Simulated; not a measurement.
Results of r²SCAN-D4 (plane waves, PAW) for cubic perovskite KCdF₃, the high-temperature phase (at room temperature the octahedra are tilted and the crystal is orthorhombic). Symmetry alone makes the forces vanish here, so they don't show that the cubic structure is stable.

The input as run:

Input:
```yaml
crystal:
  lattice:
    - [4.3768011232, 0.0, 0.0]
    - [0.0, 4.3768011232, 0.0]
    - [0.0, 0.0, 4.3768011232]
  atoms:
    - { symbol: K, position: [0.0, 0.0, 0.0] }
    - { symbol: Cd, position: [0.5, 0.5, 0.5] }
    - { symbol: F, position: [0.5, 0.0, 0.5] }
    - { symbol: F, position: [0.0, 0.5, 0.5] }
    - { symbol: F, position: [0.5, 0.5, 0.0] }
basis:
  ecutwfc: 560
  ecutrho_ratio: 4
  xc_grid: 3
kpoints:
  mp_grid: { grid: [8, 8, 8] }
  band_path:
    path:
      - [0.0, 0.0, 0.0]
      - [0.0, 0.083333, 0.0]
      - [0.0, 0.166667, 0.0]
      - [0.0, 0.25, 0.0]
      - [0.0, 0.333333, 0.0]
      - [0.0, 0.416667, 0.0]
      - [0.0, 0.5, 0.0]
      - [0.083333, 0.5, 0.0]
      - [0.166667, 0.5, 0.0]
      - [0.25, 0.5, 0.0]
      - [0.333333, 0.5, 0.0]
      - [0.416667, 0.5, 0.0]
      - [0.5, 0.5, 0.0]
      - [0.45, 0.45, 0.0]
      - [0.4, 0.4, 0.0]
      - [0.35, 0.35, 0.0]
      - [0.3, 0.3, 0.0]
      - [0.25, 0.25, 0.0]
      - [0.2, 0.2, 0.0]
      - [0.15, 0.15, 0.0]
      - [0.1, 0.1, 0.0]
      - [0.05, 0.05, 0.0]
      - [0.041667, 0.041667, 0.041667]
      - [0.083333, 0.083333, 0.083333]
      - [0.125, 0.125, 0.125]
      - [0.166667, 0.166667, 0.166667]
      - [0.208333, 0.208333, 0.208333]
      - [0.25, 0.25, 0.25]
      - [0.291667, 0.291667, 0.291667]
      - [0.333333, 0.333333, 0.333333]
      - [0.375, 0.375, 0.375]
      - [0.416667, 0.416667, 0.416667]
      - [0.458333, 0.458333, 0.458333]
      - [0.5, 0.5, 0.5]
      - [0.45, 0.5, 0.45]
      - [0.4, 0.5, 0.4]
      - [0.35, 0.5, 0.35]
      - [0.3, 0.5, 0.3]
      - [0.25, 0.5, 0.25]
      - [0.2, 0.5, 0.2]
      - [0.15, 0.5, 0.15]
      - [0.1, 0.5, 0.1]
      - [0.05, 0.5, 0.05]
      - [0.5, 0.5, 0.416667]
      - [0.5, 0.5, 0.333333]
      - [0.5, 0.5, 0.25]
      - [0.5, 0.5, 0.166667]
      - [0.5, 0.5, 0.083333]
    npoints: 1
hamiltonian:
  xc: r2scan
  dispersion: d4
  pseudopotentials: { kind: paw }
scf:
  occupations: { method: fermi_dirac, width: 0.01 }
  convergence: { dr2_threshold: 0.0000000005 }
output:
  forces: true
  stress: true
  eigenvalues: true
  write_bands: true
```

Output (set-up and result lines):

```
Crystal: 5 atoms, lattice volume = 83.844 Å³
Basis set: ecut = 560 eV, 2517 PW (Γ), exchange–correlation on 108×108×108 points (27 copies of the dense FFT grid, shifted against one another)
Bands: 30, of which v1, the nominal top of the filled ones, is band 25 counted from 1 (24 counted from 0)
Symmetry: 48 space group operations
Space group: Pm-3m (ITA 221), of the structure as read, at distance tolerance 4.4e-5 Å
k-points: 35 of 512
Functional: x = r2scan, c = r2scan; τ floored in thin density (d = 2e-4 eV/Å³)
SCF iter   1: F=—  HF=-12244.785330 eV  |F-HF|=—  |Δ(HF+E_count)|=         —  Δρ=8.86e-3  dr2=5.06e-2  dr2_τ=1.02e-1
SCF iter   2: F=—  HF=-12244.853351 eV  |F-HF|=—  |Δ(HF+E_count)|=   6.80e-2  Δρ=4.25e-3  dr2=6.02e-3  dr2_τ=1.66e-3
  ...
SCF iter   8: F=—  HF=-12244.853185 eV  |F-HF|=—  |Δ(HF+E_count)|=   5.95e-9  Δρ=9.15e-7  dr2=5.26e-10  dr2_τ=7.50e-11
SCF iter   9: F=-12244.853185 eV  HF=-12244.853185 eV  |F-HF|=5.46e-12  |Δ(HF+E_count)|=  2.76e-10  Δρ=1.43e-7  dr2=1.61e-11  dr2_τ=8.55e-13
SCF 1 converged in 9 iterations: F = -12244.853185 eV  dr2 = 1.61e-11
SCF converged after 9 iterations
Free energy (F): -12244.853185 eV
Internal energy: -12244.853185 eV  (E = F + TS)
E sigma→0 (E₀):  -12244.853185 eV
Fermi energy:    5.593219 eV
--- Forces (eV/Å), atoms counted from 1 ---
  atom   1  K     -0.00000000     0.00000000    -0.00000000
  atom   2  Cd     0.00000000    -0.00000000     0.00000000
  atom   3  F      0.00000000    -0.00000000     0.00000000
  atom   4  F      0.00000000     0.00000000    -0.00000000
  atom   5  F      0.00000000     0.00000000     0.00000000
--- Stress (GPa, compression-positive) ---
        0.000217      -0.000000       0.000000
       -0.000000       0.000217       0.000000
        0.000000       0.000000       0.000217
  P = ⅓ Tr σ = 0.0002 GPa (0.002 kbar)
```

The PAW data were made under PBE.

It cost very roughly 9 core-seconds of CPU time.
